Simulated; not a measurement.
Input and output of a zone-centre phonon calculation for TiZn (Pm-3m, 2 atoms in the cell).

Level of theory: LDA (PW92), default PAW files made with PBE (plane waves).

```
TiZn
1.0
    3.13312     0.00000     0.00000
    0.00000     3.13312     0.00000
    0.00000     0.00000     3.13312
Ti Zn
1 1
Direct
  0.50000   0.50000   0.50000
  0.00000   0.00000   0.00000
```

Reference input (self-consistent single point, DFT, LDA (PW92), plane waves, default PAW files made with PBE): basis.ecutwfc = 30.9 Ry; kpoints.mp_grid.grid = 11 11 11; hamiltonian.xc = lda; hamiltonian.pseudopotentials = {kind: paw} (the program's default PAW files); scf.occupations.method = gaussian; scf.occupations.width = 0.0073 Ry. This run's input differs from it in these lines:

Input:
```diff
@@ -17,7 +17,8 @@
 scf:
-  occupations: { method: gaussian, width: 0.0073 Ry }
-output:
-  forces: true
-  eigenvalues: true
-  stress: true
+  occupations: { method: fixed }
+  convergence: { dr2_threshold: 1.0e-03 eV }
+phonons:
+  method: dfpt
+  dielectric: true
+  rigid_motions: translations
```

Log, with long lists cut:

```
SCF iter   1: F=—  HF=-5696.971561 eV  |F-HF|=—  |Δ(HF+E_count)|=         —  Δρ=6.45e-3  dr2=9.47e-3  ethr=1.77e-3  ⟨swp⟩=4.1  Hψ=8676  notcnv=0  defer=173
all-band conjugate gradients solve this SCF's bands
preconditioner: auto → none
SCF iter   2: F=—  HF=-5696.971002 eV  |F-HF|=—  |Δ(HF+E_count)|=   5.58e-4  Δρ=4.48e-3  dr2=7.30e-3  ethr=3.94e-5  ⟨swp⟩=2.4  Hψ=4669  notcnv=0  defer=247
SCF iter   3: F=—  HF=-5696.969447 eV  |F-HF|=—  |Δ(HF+E_count)|=   1.56e-3  Δρ=1.97e-3  dr2=6.82e-4  ethr=3.04e-5  ⟨swp⟩=3.1  Hψ=3750  notcnv=0  defer=243
SCF iter   4: F=—  HF=-5696.969448 eV  |F-HF|=—  |Δ(HF+E_count)|=   1.50e-6  Δρ=9.41e-4  dr2=1.10e-4  ethr=2.84e-6  ⟨swp⟩=2.0  Hψ=3268  notcnv=0  defer=247
SCF iter   5: F=—  HF=-5696.969422 eV  |F-HF|=—  |Δ(HF+E_count)|=   2.60e-5  Δρ=1.14e-4  dr2=1.72e-6  ethr=4.59e-7  ⟨swp⟩=2.0  Hψ=3268  notcnv=0  defer=247
SCF iter   6: F=-5696.969422 eV  HF=-5696.969423 eV  |F-HF|=4.30e-7  |Δ(HF+E_count)|=   3.21e-7  Δρ=4.81e-5  dr2=4.44e-7  ethr=7.15e-9  ⟨swp⟩=11.9  Hψ=14897  notcnv=0
SCF 1 converged in 6 iterations: F = -5696.969422 eV  dr2 = 4.44e-7
WARN: response: filled and empty bands overlap between k-points by at least 0.262138 eV. The response is that of the bands as a fill by count takes them …
DFPT response loops at Γ: preconditioner auto → none (the input reference at scf.mixing.eps_inf says where Resta's filter doesn't serve); β = 0.50 …
── the response to a field inside a basis, on 20×20×20 k-points: an SCF that follows is theirs, and a resumed run solves both again ──
Crystal: 2 atoms, lattice volume = 30.756 Å³
Bands: 13, of which v1, the nominal top of the filled ones, is band 12 counted from 1 (11 counted from 0)
k-points: 220 of 8000
   [... lines left out ...]
WARN: iter 1: σ=0 fill of 12 bands saw a band overlap (occupied 12.5485 eV > unoccupied 12.4765 eV) — on an unconverged iterate often a transient of an (band_overlap_at_count)
WARN: the bands overlap at the fill by count (12 filled at each k-point of a channel) …
WARN: field response: inside a basis, on 20×20×20 points, no mesh in reach settles it …
WARN: field response: ε∞ stands inside a basis, on 20×20×20 points …
Free energy (F): -5696.969422 eV
Fermi energy:    12.480042 eV
   [... lines left out ...]
        208.43      1             0.1691
  optical modes at Γ + LO–TO along q̂ = [0.0000, 1.0000, 0.0000]:
      ω (cm⁻¹)  modes    IR ((D/Å)²/amu)
        208.30      2             0.3382
        208.43      1             0.1691
  optical modes at Γ + LO–TO along q̂ = [0.0000, 0.0000, 1.0000]:
      ω (cm⁻¹)  modes    IR ((D/Å)²/amu)
        208.30      2             0.3382
        208.43      1             0.1691
```

The run held two self-consistent calculations, which took 11 iterations in all (6 for the first).  The full log also holds: “WARN: iter 1: σ=0 fill of 12 bands saw a band overlap (occupied 12.5485 eV > unoccupied 12.4765 eV) — on an unconverged iterate often a transient of an (band_overlap_at_count)”.

Summary of the result:
Free energy E − TS (on the zero of these files): -5696.9694 eV
Highest filled level on the k-point mesh (on the code's own zero): 12.48 eV
Gap on the k-point mesh: 0.14 eV (an artefact of the coarse mesh: the bands overlap between its points, so TiZn is a metal here)
Zone-centre frequencies (cm⁻¹; negative means imaginary): 0, 0, 0, 208, 208, 208
ε∞ as printed (xx, yy, zz): 226, 226, 226 (no property of the material: a metal has no finite ε∞ of this kind)
Born charges as printed (mean of the diagonal, e): Ti -0.45, Zn 0.45 (likewise an artefact of treating a metal as an insulator)

The starting cell comes from a database of computed structures (which also holds hypothetical and non-ambient phases and stackings), without a prior relaxation at this level. Its lattice was rescaled by up to half a per cent. Spin polarisation is off. The frequencies listed for the zone centre hold no LO-TO term, and rightly so: a metal screens it, and the small splitting in the log is an artefact. They were found with fixed occupations, which leave out the Fermi surface's part in the response; a metal calls for smearing and a check of the k-mesh.

Cost on one core of a shared machine: roughly 60 s.
